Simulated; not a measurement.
## NaI: biaxial strain −1.25 %, plane normal [111], relaxed out of plane

Base system: NaI in the rock salt structure (space group Fm-3m, No. 225; a = 6.528 Å). Axes: x, y, z lie along the cube axes.

The change: compressive biaxial strain of 1.25 % in the plane normal to [111], as in epitaxy on a mismatched substrate; the out-of-plane cell vector and the atoms relax.

The values are results of DFT with PBE, PAW potentials and a 420 eV plane-wave cutoff, scalar-relativistic without spin-orbit coupling, not measurements. k-mesh 9×9×9 (Γ-centred); smearing 0.05 eV (Fermi–Dirac).

- Volume per atom = 34.28 Å³ (base 34.78 Å³)
- Space group = R-3m (No. 166) (base Fm-3m (No. 225))
- Shortest interatomic distance = 3.249 Å (base 3.264 Å)
- Energy relative to the base (free energy F) = +0.9 meV/atom
- Pressure (mean of the normal stresses, compression positive) = 2.3 kbar (base 0.1 kbar)
- Band gap = 3.58 eV (base 3.58 eV)
- Gap character = direct at Γ (base direct at Γ)
- Electron mass = 0.27 mₑ (at Γ) (base 0.27 mₑ (at Γ))
- Valence-band top at Γ (three highest levels, from the VBM) = 0.00, 0.00, -0.10 eV (base 0.00, 0.00, 0.00 eV)
- Valley order (the lowest conduction-band minima on the path, energy above the VBM, named in the base's zone) = Γ 3.58 eV; X along [010] 4.45 eV; L along [1-1-1] 5.04 eV (base Γ 3.58 eV; X along ⟨100⟩ 4.48 eV)
- Out-of-plane strain = +1.09 %
- Ratio −ε⊥/ε∥ = 0.87
- Mean in-plane stress (compression positive) = +0.3 GPa

With I present, leaving out spin-orbit coupling can change the band edges. Masses are band curvatures over ±0.01 Å⁻¹ around the edge. Stability against distortions was not tested. Labels are those of the standard path for the cell's own space group.
